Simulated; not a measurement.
# Carrier properties of Si (Imma)

Data:

```xyz
2
Lattice="-0.0163 2.7028 2.7280 2.7028 -0.0163 2.7280 2.6865 2.6865 0.0000" Properties=species:S:1:pos:R:3 pbc="T T T"
Si     0.0000     0.0000    -0.0045
Si     1.3432     1.3432     1.3685
```

Level of theory: PBE with spin-orbit coupling, rigid bands (plane waves, PAW). Condition of this run: uniaxial stress along [110] of 1.8 GPa (compression positive) (the target of the relaxation). How the cell was made: cell and atoms relaxed with PBEsol, then loaded as said.

- band gap = 0.45 eV
- electron conductivity mass (300 K, dilute) = 0.34 (x), 0.34 (y), 0.22 (z) mₑ
- hole conductivity mass (300 K, dilute) = 0.27 (x), 0.27 (y), 0.34 (z) mₑ
- effective density of states N_c (300 K) = 2.2e19 cm⁻³
- effective density of states N_v (300 K) = 8.3e18 cm⁻³
- density-of-states mass, electrons = 0.90 mₑ
- density-of-states mass, holes = 0.48 mₑ
- Seebeck coefficient, n-type 1e19 cm⁻³, 300 K = -292 μV/K
- best n-type power factor at 300 K for τ = 10 fs (best axis; densities from 1e16 to 1e21 cm⁻³ tried, whether or not they can be reached) = 16.9 μW/(cm·K²) at 3e20 cm⁻³
- Seebeck coefficient, p-type 1e19 cm⁻³, 300 K = 253 μV/K
- best p-type power factor at 300 K for τ = 10 fs (best axis; densities from 1e16 to 1e21 cm⁻³ tried, whether or not they can be reached) = 15.1 μW/(cm·K²) at 1e20 cm⁻³

Rigid bands; masses and Seebeck coefficients take one relaxation time τ for all states and one kind of carrier; polarons and phonon drag are left out. Geometry: cell and atoms relaxed with PBEsol.
